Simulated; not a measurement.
# What F on a O site, symmetric start (arrangement B) does to CaO

Consider a 16-atom supercell of CaO in the rock salt structure (space group Fm-3m, No. 225; a = 4.8307 Å) at its relaxed geometry.

One thing is altered: a neutral F on a O site, symmetric start (arrangement B), atoms relaxed at fixed cell.

Level of theory: PBE, PAW, 420 eV (no SOC). Settings: 5×5×5 k-points, 0.01 eV Fermi–Dirac smearing.

| quantity | base | changed | shift |
|---|---|---|---|
| pressure | 0.0 GPa | 0.5 GPa | +0.5 GPa |
| energy gained by relaxation | – | 0.22 eV | – |
| largest displacement of a host atom from its site in the perfect cell | – | 0.06 Å | – |
| mean distance from the defect site to its nearest host atoms | 2.42 Å | 2.48 Å | +0.06 Å |

The magnetic state is the one reached from the starting moments; the real material's order can differ, and small cells can't hold many antiferromagnetic ones. In so small a cell the defect repeats every few ångströms: this is an ordered compound, not a dilute defect. A case with no gap was solved on a k-mesh chosen for an insulator, which is coarse for it. The defect started on the symmetric site and kept its symmetry, so it may sit on a saddle. Seeded moments were not kept for F on a O site. The defect cell is spin-polarised and ends with 0.2 μB, a fractional moment that hangs on the mesh and smearing.
